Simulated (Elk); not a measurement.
## Convergence study of the basis cutoff for Ni (Fm-3m, 1 atom in the cell)

```
Ni
1.0
    0.00000     1.75472     1.75472
    1.75472     0.00000     1.75472
    1.75472     1.75472     0.00000
Ni
1
Direct
  0.00000   0.00000   0.00000
```
Moments meant for the start (each program seeds them in its own way; μB, in the order of the atoms Ni): 1.0.

Method: PBE, all-electron FP-LAPW, Elk's shipped species files, APW+lo basis with extra local orbitals (Elk 10.2.4).

Base settings: xctype = 20; spinpol = true; rgkmax = 8; stype = 3; swidth = 0.00367493 Ha; ngridk = 6 6 6; reducebf = 0.5; gmaxvr = 14 1/bohr; nxlo = 2; lorbcnd = true.

The mesh stays at the base's, so the ladder's end is converged at best in this setting alone.

Only quantities that move along the ladder and can be compared are tabulated.

The magnetic state is not the same in all runs (site moments differ, or a search went on to a lower state), so steps between rows are not convergence errors alone.

The starting cell has typed, rounded lattice constants, without a prior relaxation at this level. Its lattice was rescaled by up to half a per cent. With one magnetic atom in the cell only a parallel order is possible. Values depend on the basis (sphere radii, cutoffs, local orbitals), which need not be converged. Without a gap this mesh is coarse (it stands for a supercell whose shortest vector is 15 Å).

| rgkmax | free energy less the last step's (meV/atom) | net moment (μB/atom) |
|---|---|---|
| 4.73 | 3668.03 | 0.000 |
| 5.06 | 2829.79 | 0.000 |
| 5.37 | 1937.88 | 0.000 |
| 5.66 | 1396.56 | 0.626 |
| 5.93 | 1049.11 | 0.629 |
| 6.2 | 685.49 | 0.629 |
| 6.69 | 360.56 | 0.629 |
| 7.16 | 170.40 | 0.627 |
| 7.59 | 91.34 | 0.627 |
| 8 | 48.32 | 0.627 |
| 8.39 | 25.72 | 0.627 |
| 8.76 | 14.25 | 0.627 |
| 9.3 | 6.62 | 0.627 |
| 9.8 | 3.69 | 0.627 |
| 10.58 | 1.38 | 0.627 |
| 11.31 | 0.00 | 0.627 |

State of the free energy at the end of the ladder: still drifting one way, by 3.7 meV/atom over the last two steps, so the last step is no safe reference.

Coarsest rgkmax that holds the net moment within 0.02 μB/atom of the last step, with all finer ones: 5.66; the step before is off by 0.63 μB/atom.

Left out of this page: 1 run of the series failed or unconverged.
